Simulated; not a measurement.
PBE against r2SCAN: CsGeBr3, pressure 45 GPa

Take CsGeBr3 in the cubic perovskite structure (space group Pm-3m, No. 221; a = 5.6094 Å; a cell from a computed database, its experimental status unchecked) as the base.

(Cell as relaxed with PBE.)

Levels (PAW): PBE (420 eV, without spin-orbit coupling); r2SCAN (500 eV, spin-orbit coupling left out).

Each level relaxes its own structure.

| base | PBE | r2SCAN |
|---|---|---|
| volume per atom | 35.30 Å³ | 34.08 Å³ |
| lattice parameter a | 5.609 Å | 5.544 Å |
| band gap | 0.76 eV | 0.71 eV |

One thing is altered: a hydrostatic pressure of 45 GPa.

| quantity | PBE | r2SCAN |
|---|---|---|
| volume per atom | 20.09 Å³ | 20.08 Å³ |
| band gap | zero | zero |

The two agree on the band gap. Neither level is exact; r2SCAN is the comparison here, not a measurement.

A case with no gap was solved on a k-mesh chosen for an insulator, which is coarse for it. Load acts through the strain it causes; cell and atoms are relaxed under it. Whether these cells are dynamically stable was not tested. Competing high-pressure phases were not computed. The final runs are not spin-polarised. Many cubic perovskites are stable only at high temperature; tilts and polar distortions were not tested. The zero or small gap of CsGeBr3 under pressure 45 GPa can change with the level of theory.
